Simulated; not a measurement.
# Input and output of a self-consistent single point for SrMn2Ge2 (I4mm, 5 atoms in the cell) (unnamed code)

Level of theory: PBEsol, default PAW files made with PBE (plane waves; the unnamed code).

This input was run:

Unnamed-code input:
```yaml
# Sr(MnGe)2
crystal:
  lattice:
    - [-2.030686, 2.030686, 5.735692]
    - [2.030686, -2.030686, 5.735692]
    - [2.030686, 2.030686, -5.735692]
  atoms:
    - { symbol: Sr, position: [0.004359, 0.004359, 0.000000] }
    - { symbol: Mn, position: [0.750000, 0.250000, 0.500000], spin: 4.0 }
    - { symbol: Mn, position: [0.250000, 0.750000, 0.500000], spin: 4.0 }
    - { symbol: Ge, position: [0.633760, 0.633760, 0.000000] }
    - { symbol: Ge, position: [0.366240, 0.366240, 0.000000] }
basis:
  ecutwfc: 30.9 Ry
kpoints:
  mp_grid:
    grid: [5, 5, 5]
hamiltonian:
  xc: pbesol
  pseudopotentials:
    kind: paw
magnetization:
  spin_polarized: true
scf:
  occupations:
    method: fermi_dirac
    width: 0.0073 Ry
output:
  forces: true
  eigenvalues: true
  stress: true
```

Output, abridged:

```
WARN dft: RAYON_NUM_THREADS=1 ignored (pool sized by the plan → 1); use --threads N
basis.fft_grid_basis auto: the FFT boxes are laid along the combinations [[1, 0, 1], [0, 1, 1], [0, 0, 1]] of the cell's own vectors, 4.061, 4.061 and 6.414 Å …
Pseudopotentials: kind: paw
Pseudopotential: Sr, paw, valence charge 10
Pseudopotential: Mn, paw, valence charge 15
Pseudopotential: Ge, paw, valence charge 14
Crystal: 5 atoms, lattice volume = 94.609 Å³
Basis set: ecut = 420.4159175005146 eV, 1839 PW (Γ), FFT grids on a1+a3, a2+a3, a3, exchange–correlation on 60×60×90 points (8 copies of the dense FFT grid, shifted against one another)
Bands: 46, of which v1, the nominal top of the filled ones, is band 34 counted from 1 (33 counted from 0)
Symmetry: 8 space group operations
Space group: I4mm (ITA 107), of the structure as read, at distance tolerance 4.6e-5 Å
Magnetic group: BNS 107.227 (UNI 887), of the structure as read, at distance tolerance 4.6e-5 Å
k-points: 18 of 125 (time reversal used)
PAW frozen core: Sr, regenerated for the run's functional, and the local potential with it
PAW frozen core: Mn, regenerated for the run's functional, and the local potential with it
PAW frozen core: Ge, regenerated for the run's functional, and the local potential with it
Initial density: superposition of atomic densities (chi_scale 0.1, normalization cell, long waves kept (reshape's long-wave potential 0.01 eV rms))
Starting moments: Σ|m| = 8 μB on 2 of 5 sites
Initial wavefunctions: pseudopotential atomic-orbital guess
Eigensolver: davidson
Functional: x = pbesol(κ = 0.804, μ = 0.12345679012345678), c = pbesol(β = 0.046)
SCF iter   1: F=—  HF=-19738.395583 eV  |F-HF|=—  |Δ(HF+E_count)|=         —  Δρ=8.02e-2 (↑8.02e-2 ↓6.23e-2)  dr2=2.11e0  dr2_m=4.06e0  M=4.687 μB ∫|m|=5.410 μB  β_m=0.30  ethr=3.10e-3  ⟨swp⟩=7.6  Hψ=7203  notcnv=0  defer=4
Mixer restart at iter 1: flushing history
all-band conjugate gradients solve this SCF's bands
preconditioner: auto → Kerker (q_TF=auto, 2.582 Å⁻¹)
spin=Collinear: Kerker preconditioning applied to the charge; magnetization (m = ρ↑ − ρ↓) channel mixes plain (no charge-response kernel on spin).
SCF iter   2: F=—  HF=-19737.662578 eV  |F-HF|=—  |Δ(HF+E_count)|=   7.33e-1  Δρ=4.97e-2 (↑4.55e-2 ↓4.97e-2)  dr2=1.24e0  dr2_m=1.79e0  M=4.698 μB ∫|m|=5.485 μB  β_m=0.56  ethr=3.10e-3  ⟨swp⟩=2.0  Hψ=2246  notcnv=0  defer=74
   [... lines left out ...]
SCF iter  11: F=—  HF=-19738.219850 eV  |F-HF|=—  |Δ(HF+E_count)|=   3.88e-6  Δρ=1.84e-5 (↑1.84e-5 ↓1.70e-5)  dr2=3.02e-6  dr2_m=5.40e-9  M=4.371 μB ∫|m|=5.225 μB  β_m=0.96  ethr=1.51e-7  ⟨swp⟩=2.0  Hψ=1943  notcnv=0  defer=76
SCF iter  12: F=—  HF=-19738.219844 eV  |F-HF|=—  |Δ(HF+E_count)|=   6.66e-6  Δρ=8.00e-6 (↑5.89e-6 ↓8.00e-6)  dr2=2.34e-7  dr2_m=1.58e-9  M=4.371 μB ∫|m|=5.225 μB  β_m=0.98  ethr=4.45e-9  ⟨swp⟩=2.0  Hψ=2081  notcnv=0  defer=76
SCF iter  13: F=—  HF=-19738.219844 eV  |F-HF|=—  |Δ(HF+E_count)|=   7.36e-9  Δρ=1.68e-6 (↑1.68e-6 ↓1.64e-6)  dr2=3.70e-9  dr2_m=9.54e-10  M=4.371 μB ∫|m|=5.225 μB  β_m=0.85  ethr=3.45e-10  ⟨swp⟩=2.0  Hψ=2559  notcnv=0  defer=76
SCF iter  14: F=-19738.219844 eV  HF=-19738.219844 eV  |F-HF|=1.86e-8  |Δ(HF+E_count)|=  7.60e-10  Δρ=2.43e-6 (↑1.53e-6 ↓2.43e-6)  dr2=2.00e-8  dr2_m=3.18e-10  M=4.371 μB ∫|m|=5.225 μB  ethr=5.44e-12  ⟨swp⟩=9.0  Hψ=5930  notcnv=0
SCF 1 converged in 14 iterations: F = -19738.219844 eV  dr2 = 2.00e-8
WARN: an SCF from antiferromagnetic starting moments (0.00, -4.00, 4.00, 0.00, 0.00 Bohr magnetons, atom by atom) was not made, by what the run has read of …
SCF converged after 14 iterations
Magnetization: 4.3710 μB (36.1855 up, 31.8145 down)
Absolute magnetization: 5.2301 μB (∫|ρ↑−ρ↓|, with the PAW one-centre terms)
Spin contamination: 0.2446 ħ² per cell (⟨S²⟩ above its minimum at these occupations)
Per-site moments (μB) at R_I (Å): [(-0.03333645065340948, 1.3335200598660975), (2.23973322205651, 1.002105990078869), (2.239733222056512, 1.002105990078869), (-0.0893506260058396, 1.002105990078869), (-0.09053102438273866, 1.002105990078869)]
Free energy (F): -19738.219844 eV
Harris-Foulkes:  -19738.219844 eV  (|F-HF|=1.86e-8)
Internal energy: -19738.124402 eV  (E = F + TS)
E sigma→0 (E₀):  -19738.172123 eV
Entropy (-TS):   -0.095442 eV (-19.088 meV/atom)
Fermi energy:    11.668714 eV
--- Per-component energies (eV) ---
  E_band       = -817.673479
  E_kinetic    = 1082.510159
  E_local      = -10419.984424  (includes V_loc(G=0)·N_el)
  E_nonlocal   = 1532.092175
  E_hartree    = 4419.043742
  E_xc         = -549.127991
  E_vxc        = -583.519634  (∫ρ·V_xc dr)
  E_paw        = -9145.232123  (= ΣΔE_a)
  E_vpaw       = -1266.871973  (= ΣTr[D̂ρ^β])
  E_aug_tail   = 0.000734  (compensation charges beyond the density's cutoff)
  E_ewald      = -6659.736195
  E_core_change = 2.309520  (= ΣΔE_core)
  E_smearing   = -0.095442  (= −TS)
  E_closure    = 0.000000  (closes the sum)
   [... lines left out ...]
  max |Σ_I F_I| component: 5.72e-6 eV/Å
--- Stress (GPa, compression-positive) ---
       -3.405635       0.000000      -0.000000
        0.000000      -3.405635       0.000000
       -0.000000       0.000000      -3.057342
  P = ⅓ Tr σ = -3.2895 GPa (-32.895 kbar)
  The stress holds the Pulay correction. Without it, at fixed plane waves, as pw.x and ABINIT print it: P = -3.3144 GPa
--- Band table (eV; the first three rows and the last of 36) ---
  k-point 0 ↑: bands = ["-68.2454", "-68.2293", "-37.1926", "-37.1745", "-37.1270", "-37.1270", "-37.0446", "-37.0446", "-23.1091", "-12.2600", "-12.2539", "-12.2539", "-12.2428", "-12.2428", "-12.2243", "-12.2079", "-12.2050", "-12.1812", [...]
  k-point 1 ↑: bands = ["-68.2426", "-68.2321", "-37.1894", "-37.1775", "-37.1306", "-37.0959", "-37.0767", "-37.0418", "-23.1012", "-12.2597", "-12.2556", "-12.2547", "-12.2448", "-12.2426", "-12.2227", "-12.2050", "-12.2034", "-12.1815", [...]
  k-point 2 ↑: bands = ["-68.2380", "-68.2365", "-37.1841", "-37.1823", "-37.1370", "-37.1281", "-37.0459", "-37.0369", "-23.0887", "-12.2619", "-12.2577", "-12.2560", "-12.2479", "-12.2419", "-12.2204", "-12.2010", "-12.1999", "-12.1806", [...]
  k-point 17 ↓: bands = ["-65.7690", "-65.7547", "-34.7679", "-34.7673", "-34.6932", "-34.6925", "-34.6215", "-34.6046", "-23.1231", "-12.2795", "-12.2756", "-12.2746", "-12.2604", "-12.2592", "-12.2415", "-12.2311", "-12.2254", "-12.2102", [...]
```

The run converged in 14 iterations.

The starting cell comes from a database of computed structures (which also holds hypothetical and non-ambient phases and stackings), without a prior relaxation at this level. Its lattice was rescaled by up to half a per cent. One atom was moved a little off its site on purpose. The magnetic order is the one reached from the typed start; others were not searched systematically. The program warned that, by what it read of turns of the moments, another magnetic order lies lower. With a pressure of about -3 GPa the cell is away from its equilibrium volume at this level. The unnamed code's pressure includes its estimate of the finite-basis (Pulay) stress.
